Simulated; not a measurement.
Given:

```
AgI
1.0
    4.43521     0.00000     0.00000
   -2.21761     3.84101     0.00000
    0.00000     0.00000    14.61085
Ag I
4 4
Direct
  0.00000   0.00000   0.32154
  0.00000   0.00000   0.82154
  0.66667   0.33333   0.42871
  0.33333   0.66667   0.92871
  0.00000   0.00000   0.01838
  0.00000   0.00000   0.51838
  0.66667   0.33333   0.23137
  0.33333   0.66667   0.73137
```

No spin polarisation.

A single point on AgI, its geometry relaxed with PBE-D3(BJ).

Level of theory: Kohn–Sham DFT with the r2SCAN functional, run with PAW and 500 eV plane waves, no spin-orbit coupling. Settings: 9×9×3 k-points, 0.05 eV Fermi–Dirac smearing.

Task: Estimate the band gap.

Result: 1.90 eV.

Task: Predict the gap character.

Result: Direct at Γ.

Single points use the geometry relaxed with PBE-D3(BJ). Spin-orbit coupling, missing from the scalar runs, can matter with I. Whether these cells are dynamically stable was not tested. The cell is AgI (space group P6_3mc, No. 186; layered, stacked along the Cartesian z axis).
